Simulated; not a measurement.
This concerns the energy of cell A over Al (fcc) and O2 (gas). Reaction: 48 Al (fcc) + 36 O2 (gas) → cell A. Negative: the products are lower in energy. The value is per atom of the right-hand side.

Cell A: a cell of composition Al48O72, 3.87 g/cm³, a defect-free 2×2×1 supercell of Al2O3 (corundum, R-3c), unstrained, with the lattice held at the one relaxed with PBE; spin state with PBE: run without spin, k-point mesh 3×3×2.
```
CELL_PARAMETERS angstrom
      9.61749     0.00000     0.00000
     -4.80874     8.32899     0.00000
      0.00000     0.00000    13.12345
ATOMIC_POSITIONS crystal
  Al 0.00000 0.00000 0.14790
  Al 0.33333 0.16667 0.18543
  Al 0.16667 0.33333 0.01877
  Al 0.16667 0.33333 0.31457
  Al 0.33333 0.16667 0.48123
  Al 0.16667 0.33333 0.51877
  Al 0.00000 0.00000 0.35210
  Al 0.00000 0.00000 0.64790
  Al 0.16667 0.33333 0.81457
  Al 0.00000 0.00000 0.85210
  Al 0.33333 0.16667 0.68543
  Al 0.33333 0.16667 0.98123
  O  0.34693 0.00000 0.25000
  O  0.48640 0.16667 0.08333
  O  0.00000 0.34693 0.25000
  O  0.33333 0.31974 0.08333
  O  0.15307 0.15307 0.25000
  O  0.18026 0.01360 0.08333
  O  0.18026 0.16667 0.58333
  O  0.31974 0.33333 0.41667
  O  0.33333 0.01360 0.58333
  O  0.16667 0.48640 0.41667
  O  0.48640 0.31974 0.58333
  O  0.01360 0.18026 0.41667
  O  0.01360 0.33333 0.91667
  O  0.15307 0.00000 0.75000
  O  0.16667 0.18026 0.91667
  O  0.00000 0.15307 0.75000
  O  0.31974 0.48640 0.91667
  O  0.34693 0.34693 0.75000
  Al 0.00000 0.50000 0.14790
  Al 0.33333 0.66667 0.18543
  Al 0.16667 0.83333 0.01877
  Al 0.16667 0.83333 0.31457
  Al 0.33333 0.66667 0.48123
  Al 0.16667 0.83333 0.51877
  Al 0.00000 0.50000 0.35210
  Al 0.00000 0.50000 0.64790
  Al 0.16667 0.83333 0.81457
  Al 0.00000 0.50000 0.85210
  Al 0.33333 0.66667 0.68543
  Al 0.33333 0.66667 0.98123
  O  0.34693 0.50000 0.25000
  O  0.48640 0.66667 0.08333
  O  0.00000 0.84693 0.25000
  O  0.33333 0.81974 0.08333
  O  0.15307 0.65307 0.25000
  O  0.18026 0.51360 0.08333
  O  0.18026 0.66667 0.58333
  O  0.31974 0.83333 0.41667
  O  0.33333 0.51360 0.58333
  O  0.16667 0.98640 0.41667
  O  0.48640 0.81974 0.58333
  O  0.01360 0.68026 0.41667
  O  0.01360 0.83333 0.91667
  O  0.15307 0.50000 0.75000
  O  0.16667 0.68026 0.91667
  O  0.00000 0.65307 0.75000
  O  0.31974 0.98640 0.91667
  O  0.34693 0.84693 0.75000
  Al 0.50000 0.00000 0.14790
  Al 0.83333 0.16667 0.18543
  Al 0.66667 0.33333 0.01877
  Al 0.66667 0.33333 0.31457
  Al 0.83333 0.16667 0.48123
  Al 0.66667 0.33333 0.51877
  Al 0.50000 0.00000 0.35210
  Al 0.50000 0.00000 0.64790
  Al 0.66667 0.33333 0.81457
  Al 0.50000 0.00000 0.85210
  Al 0.83333 0.16667 0.68543
  Al 0.83333 0.16667 0.98123
  O  0.84693 0.00000 0.25000
  O  0.98640 0.16667 0.08333
  O  0.50000 0.34693 0.25000
  O  0.83333 0.31974 0.08333
  O  0.65307 0.15307 0.25000
  O  0.68026 0.01360 0.08333
  O  0.68026 0.16667 0.58333
  O  0.81974 0.33333 0.41667
  O  0.83333 0.01360 0.58333
  O  0.66667 0.48640 0.41667
  O  0.98640 0.31974 0.58333
  O  0.51360 0.18026 0.41667
  O  0.51360 0.33333 0.91667
  O  0.65307 0.00000 0.75000
  O  0.66667 0.18026 0.91667
  O  0.50000 0.15307 0.75000
  O  0.81974 0.48640 0.91667
  O  0.84693 0.34693 0.75000
  Al 0.50000 0.50000 0.14790
  Al 0.83333 0.66667 0.18543
  Al 0.66667 0.83333 0.01877
  Al 0.66667 0.83333 0.31457
  Al 0.83333 0.66667 0.48123
  Al 0.66667 0.83333 0.51877
  Al 0.50000 0.50000 0.35210
  Al 0.50000 0.50000 0.64790
  Al 0.66667 0.83333 0.81457
  Al 0.50000 0.50000 0.85210
  Al 0.83333 0.66667 0.68543
  Al 0.83333 0.66667 0.98123
  O  0.84693 0.50000 0.25000
  O  0.98640 0.66667 0.08333
  O  0.50000 0.84693 0.25000
  O  0.83333 0.81974 0.08333
  O  0.65307 0.65307 0.25000
  O  0.68026 0.51360 0.08333
  O  0.68026 0.66667 0.58333
  O  0.81974 0.83333 0.41667
  O  0.83333 0.51360 0.58333
  O  0.66667 0.98640 0.41667
  O  0.98640 0.81974 0.58333
  O  0.51360 0.68026 0.41667
  O  0.51360 0.83333 0.91667
  O  0.65307 0.50000 0.75000
  O  0.66667 0.68026 0.91667
  O  0.50000 0.65307 0.75000
  O  0.81974 0.98640 0.91667
  O  0.84693 0.84693 0.75000
```

Reference: Al (fcc, Fm-3m), 1 atom in the cell, k-point mesh 26×26×26 on the run's own vectors. Conventional cell: a = 4.0416 Å, b = 4.0416 Å, c = 4.0416 Å, α = 90.00°, β = 90.00°, γ = 90.00°.

Reference: an isolated O2 molecule (triplet) in a box of 11 × 11 × 13 Å.

Plane-wave PAW calculations with the program, its default PAW set, cutoff 420 eV, 500 eV for r2SCAN. The structures are at rest with PBE, within the held lattices; other levels are single points on them. HSE06 runs on coarser k-point meshes, mended by the PBE difference between the two meshes. Some cells are metallic or hold partly filled levels, where a hybrid on a coarse mesh is less sure. Neutral cells; Fermi-Dirac smearing of at most 0.10 eV in the solids, energies taken to zero width. The lattices are those relaxed with PBE or held as stated, so at other levels the solids can be strained, which adds to the spread. Larger cells are relaxed from a start prepared with the learned potential CHGNet, on a coarser mesh till forces fall under 0.03 eV/Å, which some starts already meet. A dispersion term (D3(BJ), or D4 for r2SCAN) was computed beside these levels and is taken off wherever the name lacks it. Nuclei at rest; no vibrational terms. No structure search was made; lower ones may exist. Values are for these cell sizes. Cell A has symmetry R-3c within 0.02 Å and got no random move, so less symmetric positions, which may lie lower, weren't tried.

Task: Estimate the value that PBE returns for this input.

Result: -2978 meV/atom, for 48 Al (fcc) + 36 O2 (gas) → cell A.

Task: What do the other levels give, and how wide is the spread?

Result: 
```tsv
Method	value (meV/atom)	less PBE
r2SCAN	-3306	-328
HSE06	-3154	-176
```

The levels shown span 328 meV/atom, from r2SCAN (-3306) to PBE (-2978).
